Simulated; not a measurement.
A periodic model of amorphous Zr₂₀O₄₁Zn:

```
CELL_PARAMETERS angstrom
      9.30169     0.22976     0.13732
      0.22976     9.21345    -0.17109
      0.13732    -0.17109     9.30944
ATOMIC_POSITIONS crystal
  Zr 0.23011 0.91818 0.80181
  Zr 0.04449 0.88482 0.11176
  Zr 0.41681 0.93297 0.41026
  Zr 0.10694 0.23517 0.92735
  Zr 0.28190 0.31228 0.27793
  Zr 0.59995 0.41141 0.01358
  Zr 0.37755 0.66908 0.17772
  Zr 0.77332 0.82638 0.56079
  Zr 0.07353 0.67622 0.38250
  Zr 0.89865 0.59750 0.99155
  Zr 0.67033 0.20191 0.48946
  Zr 0.53689 0.71737 0.81392
  Zr 0.91419 0.44848 0.59443
  Zr 0.88806 0.23480 0.21336
  Zr 0.32226 0.23797 0.62245
  Zr 0.55650 0.53689 0.44164
  Zr 0.17799 0.56974 0.76984
  Zr 0.42973 0.05793 0.06017
  Zr 0.77879 0.06179 0.85927
  Zr 0.02772 0.08472 0.55780
  O  0.33532 0.42054 0.73582
  O  0.04546 0.28596 0.70608
  O  0.24307 0.98804 0.57816
  O  0.12063 0.75722 0.91966
  O  0.19892 0.82483 0.26583
  O  0.69376 0.40459 0.57328
  O  0.90797 0.25614 0.44493
  O  0.67717 0.23558 0.28506
  O  0.41460 0.28736 0.08559
  O  0.23800 0.53130 0.27368
  O  0.84689 0.82806 0.02494
  O  0.37128 0.09454 0.27689
  O  0.19595 0.01837 0.02515
  O  0.60677 0.68294 0.60482
  O  0.65538 0.91231 0.39903
  O  0.09384 0.45797 0.94725
  O  0.41396 0.70946 0.41078
  O  0.68884 0.58607 0.91457
  O  0.18297 0.23088 0.45817
  O  0.32495 0.72306 0.71779
  O  0.02332 0.02023 0.77468
  O  0.29431 0.14724 0.82427
  O  0.85636 0.61854 0.45619
  O  0.55730 0.53368 0.22356
  O  0.81128 0.41867 0.09243
  O  0.92132 0.01783 0.25133
  O  0.43524 0.90246 0.89143
  O  0.10160 0.27790 0.16759
  O  0.43876 0.35948 0.45438
  O  0.48119 0.85955 0.18104
  O  0.49437 0.09496 0.56120
  O  0.11479 0.54112 0.55117
  O  0.70616 0.86537 0.77149
  O  0.98487 0.67080 0.18887
  O  0.80104 0.06668 0.61641
  O  0.64462 0.04655 0.03937
  O  0.66535 0.25618 0.86031
  O  0.93424 0.58271 0.76629
  O  0.98936 0.86027 0.50633
  O  0.92027 0.15007 0.00043
  O  0.42694 0.58813 0.97516
  Zn 0.71534 0.90848 0.18723
```

Methods: PBE, scalar-relativistic without spin-orbit coupling; r2SCAN, scalar-relativistic without spin-orbit coupling; HSE06, scalar-relativistic without spin-orbit coupling. Neutral PBE cell, which sets geometry, pressure and energy: sampling: a 2×2×2 Γ-centred mesh; Fermi-Dirac width 0.02 eV; no spin polarisation. Exact exchange is cut at the faces of this 9 Å cell, which leaves hybrid gaps a finite-size error.

Preparation: random packing, a CHGNet melt and quench, and a DFT relaxation. O atoms were pushed apart during the dynamics, to hinder bonds among them. The hot cell started wider than the set density and was brought back towards it in steps. It is the lowest in DFT energy of 2 quenches. It is a model cell: composition and starting density were chosen by hand, and all elements were melted together. No dispersion term was used. The simulated quench is rapid and tends to freeze in more defects than a deposited or slowly cooled glass has. A cell of this size samples the disorder only roughly. The volume was held where the preparation left it and the shape relaxed.

Q: Give the pressure, the energy against reference phases and the spacing of the highest filled and lowest empty levels.

A: 
The pressure on a 2×2×2 Γ-centred mesh comes out as 3.0 kbar and the largest force and stress component on that mesh (the relaxation ran on the zone centre alone) comes out as 0.11 eV/Å and 0.3 GPa. The energy relative to monoclinic ZrO2 + wurtzite ZnO (lowest mix at this level among the phases computed, not always the ambient ones) is 0.177 eV/atom. The level gap on a 2×2×2 Γ-centred mesh (PBE) is 3.48 eV and the level gap at the zone centre (PBE) comes out as 3.54 eV. The level gap at the zone centre (r2SCAN) is 3.96 eV and the level gap at the zone centre (HSE06) is 5.04 eV. The distance between the nearest levels spread over more than a fifth of the atoms or a third of the atoms of their main element (six at least) (PBE, zone centre) comes out as 3.62 eV.

Q: At PBE and the zone centre, how localised are the states just below and above the Fermi level (participation number: the atoms over which a state spreads)?

A: The highest filled state is spread over 7.1 atoms' worth, largest on O56, with weights by element (charge in smoothed Voronoi cells) O 0.91, Zr 0.05, Zn 0.04. The lowest empty state is spread over 12.2 atoms' worth, largest on Zr20, with weights by element (charge in smoothed Voronoi cells) Zr 0.62, O 0.38, Zn 0.00.

At PBE the levels at the filled edge of the gap are localised (band-tail or defect states).

Neighbours within Zr-Zr 3.41 Å, Zr-O 2.82 Å, Zr-Zn 3.05 Å, O-O 1.58 Å, O-Zn 2.26 Å, Zn-Zn 2.68 Å count as bonded. Two cations that share two anions don't count as bonded, nor two that share one unless they lie closer than Zr-Zr 3.32 Å, Zr-Zn 2.96 Å, Zn-Zn 2.61 Å.

Added carriers, by PBE, scalar-relativistic without spin-orbit coupling on the zone centre alone. Charged cells keep the cell fixed and stand in a uniform background, with no image correction, at a width of 0.01 eV; where the count is odd the moment is locked at 1 μB, unless the neutral cell bore moments. Each starts from the undistorted neutral geometry alone. PBE's self-interaction favours spread-out carriers, so it can miss traps that a hybrid finds.

Q: What happens at PBE when the cell takes an extra electron and the atoms relax?

A: Relaxation lowers the charged cell by 0.25 eV. The largest moves are O22 0.34 Å, O58 0.13 Å, O23 0.13 Å, O21 0.12 Å. The level that holds the added charge spreads over 7.8 atoms' worth, most on Zr20 (weight 0.26): a partly localised carrier. Bonds broken: Zr15-O22. Made neutral again at that geometry, the cell lies +0.46 eV from the neutral start.

Q: What happens at PBE when the cell takes a hole and the atoms relax?

A: Relaxation lowers the charged cell by 0.37 eV. The largest moves are O57 0.28 Å, Zr19 0.27 Å, O31 0.20 Å, O54 0.15 Å. The level that was emptied spreads over 3.1 atoms' worth, most on O57 (weight 0.48): a localised (trapped) carrier, which neighbours of that atom can share. No bond crosses its cut-off with a change of over 0.15 Å (metal-metal contacts aside). Made neutral again at that geometry, the cell lies +1.02 eV from the neutral start.
